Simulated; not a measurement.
Data:

```
GaSb
1.0
    4.35709     0.00000     0.00000
    2.17855     3.77335     0.00000
    2.17855    -1.25778     3.60079
Ga Sb
1 1
Direct
  0.99889   0.00056   0.00167
  0.50111   0.24944   0.74833
```

No spin polarisation.

All numbers come from PBE/PAW, scalar-relativistic without spin-orbit coupling. Γ-centred 13×13×13 mesh, Fermi–Dirac width 0.05 eV.

**Question.** What is the computed pressure (mean of the normal stresses, compression positive)?

**Answer.** 0.6 GPa.

**Question.** What space group does the calculation give?

**Answer.** R3m (No. 160).

**Question.** What band gap does the calculation give?

**Answer.** Zero.

Spin-orbit coupling, missing from the scalar runs, can matter with Sb. The cells carry an imposed strain or load. Whether these cells are dynamically stable was not tested. All final runs are without spin polarisation. The cell was made from GaSb in the zinc blende structure (space group F-43m, No. 216) by this change: biaxial strain −0.83 %, plane normal [111], relaxed out of plane. The zero or small gap of GaSb can change with the level of theory.
